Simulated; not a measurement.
**A Au vacancy (surface) in a 3x3 cell of the 1x1 (111) surface of fcc Au (the real clean face reconstructs)**

All values below come from PBE (plane waves to 420 eV, PAW).

Set-up: 35 atoms, 7.2 Å thick at the start (thin: gaps and levels are the slab's own); mesh 4x4x1; 0.1 eV smearing; dipole correction on; 9 atoms held, the rest relaxed; symmetry of the start imposed; no spin, no spin-orbit, no U.

```json
{
 "formation energy against fcc Au": "0.51 eV",
 "work_function_of_the_top_face": "5.11 eV",
 "change_of_the_work_function": "-0.011 eV",
 "change_of_the_step_from_the_bottom_to_the_top_vacuum_level_against_the_clean_slab": "-0.050 eV",
 "energy_released_by_relaxation": "0.080 eV",
 "largest_move_of_a_host_atom": "0.09 Å"
}
```
